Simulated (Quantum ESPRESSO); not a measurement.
```
CELL_PARAMETERS angstrom
      3.90916     0.00000     0.00000
      0.00000     5.69089     0.00000
      0.00000     0.00000     5.71262
ATOMIC_POSITIONS crystal
  Ca 0.50000 0.25000 0.77169
  Ca 0.50000 0.75000 0.25457
  Mg 0.00000 0.25000 0.24229
  Mg 0.00000 0.75000 0.75771
```

Computed with LDA (PZ), GBRV 1.5 ultrasoft (LDA) pseudopotentials (plane waves; Quantum ESPRESSO).

The set-up and first iterations of a Quantum ESPRESSO log for CaMg (Pmm2, 4 atoms in the cell):

```
     G-vector sticks info
     --------------------
     sticks:   dense  smooth     PW     G-vecs:    dense   smooth      PW
     Sum        1273    1011    295                41049    29325    4585

     bravais-lattice index     =            8
     lattice parameter (alat)  =       7.3872  a.u.
     unit-cell volume          =     857.6217 (a.u.)^3
     number of atoms/cell      =            4
     number of atomic types    =            2
     number of electrons       =        40.00
     number of Kohn-Sham states=           24
     kinetic-energy cutoff     =      40.0000  Ry
     charge density cutoff     =     200.0000  Ry
     scf convergence threshold =      1.0E-10
     mixing beta               =       0.5000
     number of iterations used =            8  plain     mixing
     energy convergence thresh.=      1.0E-04
     force convergence thresh. =      3.9E-05
     Exchange-correlation=  SLA  PZ   NOGX NOGC
   [... lines left out ...]
     Q(r) pseudized with  8 coefficients,  rinner =    1.200   1.200   1.200
                                                       1.200   1.200

     atomic species   valence    mass     pseudopotential
     Ca               10.00    40.07800     Ca( 1.00)
     Mg               10.00    24.30500     Mg( 1.00)

      4 Sym. Ops. (no inversion) found ( 2 have fractional translation)

   Cartesian axes

     site n.     atom                  positions (alat units)
         1        Ca     tau(   1) = (   0.5000000  -1.0918384   1.1277006  )
         2        Ca     tau(   2) = (   0.5000000  -0.3639461   0.3720140  )
         3        Mg     tau(   3) = (   0.0000000  -1.0918384   0.3540687  )
         4        Mg     tau(   4) = (   0.0000000  -0.3639461   1.1072740  )

     number of k points=    12  Fermi-Dirac smearing, width (Ry)=  0.0073
                       cart. coord. in units 2pi/alat
        k(    1) = (   0.0000000   0.0000000   0.0000000), wk =   0.0555556
        k(    2) = (   0.0000000   0.0000000   0.2281007), wk =   0.1111111
        k(    3) = (   0.0000000   0.2289716   0.0000000), wk =   0.1111111
   [... 9 lines left out ...]

     Dense  grid:    41049 G-vectors     FFT dimensions: (  36,  50,  50)

     Smooth grid:    29325 G-vectors     FFT dimensions: (  30,  48,  45)

     Initial potential from superposition of free atoms

     starting charge      39.3901, renormalised to      40.0000
     Self-consistent Calculation

     iteration #  1     ecut=    40.00 Ry     beta= 0.50

     Threshold (ethr) on eigenvalues was too large:
     Diagonalizing with lowered threshold

     total energy              =    -399.95025711 Ry
     estimated scf accuracy    <       0.11149570 Ry

     iteration #  2     ecut=    40.00 Ry     beta= 0.50

     total energy              =    -399.95914277 Ry
     estimated scf accuracy    <       0.00884601 Ry

     iteration #  3     ecut=    40.00 Ry     beta= 0.50

     total energy              =    -399.96032762 Ry
     estimated scf accuracy    <       0.00090529 Ry
```

Problem. How does the run end?

Solution. The relaxation ended unconverged, just short of its tight force threshold: BFGS failed after 18 SCF cycles with a gradient error of 5.3e-5 Ry/bohr, where 3.9e-5 was asked. The energy had settled by then (energy error 6.6e-9 Ry), so the last geometry is close to relaxed in this fixed cell. "End of BFGS Geometry Optimization" and "JOB DONE" are printed all the same and don't show convergence. Warnings to mind: WARNING: bfgs curvature condition failed, Theta= 0.862; WARNING: bfgs curvature condition failed, Theta= 0.899; WARNING: bfgs curvature condition failed, Theta= 0.789. The log goes on:

```
   [... 7 blocks of this kind left out ...]

     iteration # 11     ecut=    40.00 Ry     beta= 0.50

     total energy              =    -399.96043489 Ry
     estimated scf accuracy    <          4.0E-10 Ry

     iteration # 12     ecut=    40.00 Ry     beta= 0.50
     End of self-consistent calculation

     the Fermi energy is     4.9527 ev

!    total energy              =    -399.96043489 Ry
     estimated scf accuracy    <          5.1E-11 Ry
     smearing contrib. (-TS)   =      -0.00947408 Ry
     internal energy E=F+TS    =    -399.95096081 Ry

     convergence has been achieved in  12 iterations

     Forces acting on atoms (cartesian axes, Ry/au):

     atom    1 type  1   force =     0.00000000    0.00000000   -0.01186924
     atom    2 type  1   force =     0.00000000    0.00000000    0.00116392
     atom    3 type  2   force =     0.00000000    0.00000000    0.00997971
     atom    4 type  2   force =     0.00000000    0.00000000    0.00072561

     Total force =     0.015568     Total SCF correction =     0.000006

     BFGS Geometry Optimization
     Energy error            =      2.4E-04 Ry
     Gradient error          =      1.2E-02 Ry/Bohr

     number of scf cycles    =   1
   [... lines left out ...]
     the Fermi energy is     4.9569 ev
!    total energy              =    -399.96216332 Ry
     Total force =     0.000079     Total SCF correction =     0.000002
   [... lines left out ...]

     End of BFGS Geometry Optimization

     Final energy             =    -399.9621633234 Ry

     File ./tmp/scf.bfgs deleted, as requested
Begin final coordinates

ATOMIC_POSITIONS (alat)
Ca               0.5000000000       -1.0918383600        1.1046031922
Ca               0.5000000000       -0.3639461200        0.3758963877
Mg               0.0000000000       -1.0918383600        0.3735095096
Mg               0.0000000000       -0.3639461200        1.1070482506
End final coordinates

   JOB DONE.
```

The starting cell comes from a database of computed structures (which also holds hypothetical and non-ambient phases and stackings), without a prior relaxation at this level. Its lattice was rescaled by up to half a per cent. For this run, on top of that: one atom moved by 0.15 angstrom.

The run was DFT, LDA (PZ), plane waves, GBRV 1.5 ultrasoft (LDA) pseudopotentials. Main settings of its input:

| setting | value |
|---|---|
| ecutwfc | 40 Ry |
| ecutrho | 200 Ry |
| occupations | smearing |
| smearing | fd |
| degauss | 0.0073499 Ry |
| potentials | {Ca: ca_lda_v1.uspp.F.UPF, Mg: mg_lda_v1.4.uspp.F.UPF} |
| K_POINTS | automatic 4 3 3 0 0 0 |
| forc_conv_thr | 3.9e-05 Ry/bohr |
| conv_thr | 1e-10 Ry |
| mixing_beta | 0.5 |
